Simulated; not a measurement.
Start from an 8-atom supercell of ZrN in the rock salt structure (space group Fm-3m, No. 225; a = 4.586 Å) at its relaxed geometry.

All numbers come from r2SCAN, scalar-relativistic without spin-orbit coupling, earlier PAW set.

One neutral defect a cell, atoms relaxed at fixed cell.

One change was made to it. Results:

The largest displacement of a host atom from its site in the perfect cell amounts to 0.00 Å; the pressure is still 0.0 GPa.

Task: Which of these changes matches the shifts?
A. N vacancy
B. H interstitial (started 1.99 Å from the nearest host atom)
C. N interstitial (started 1.99 Å from the nearest host atom), symmetric start

Result: A, N vacancy. For comparison, the largest displacement of a host atom from its site in the perfect cell in the other runs: H interstitial (started 1.99 Å from the nearest host atom) gives 0.14 Å; N interstitial (started 1.99 Å from the nearest host atom), symmetric start gives 0.26 Å.

The cell is small, so the values are those of an ordered compound at a high defect concentration; dilute-limit values will differ. Defects with a symmetric start kept the site's symmetry and may sit on a saddle; the others started slightly shaken. All final runs are without spin polarisation. An odd electron count without spin: Zr4N3, ZrN, Zr4HN4 and Zr4N5.
